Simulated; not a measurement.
Take AlNi in the CsCl type structure (space group Pm-3m, No. 221; a = 2.893 Å; not spin-polarised; relaxed with 0.1 eV smearing) as the base. Axes: x, y, z lie along the cube axes.

The values are results of PBE (plane waves to 420 eV, PAW, no SOC), earlier PAW set, not measurements.

Base values:

The pressure is 0.0 GPa.

Modification: compressive biaxial strain of 1.14 % in the plane normal to [110], as in epitaxy on a mismatched substrate; the out-of-plane cell vector and the atoms relax.

Q: How does this affect the out-of-plane strain?

A: The out-of-plane strain comes out as +0.75 %.

Q: Predict the new pressure.

A: The pressure (mean of the normal stresses, compression positive) goes from zero to 2.6 GPa.

Whether these cells are dynamically stable was not tested. Seeded moments were not kept for the base. All final runs are without spin polarisation.

The program is a first-principles code.
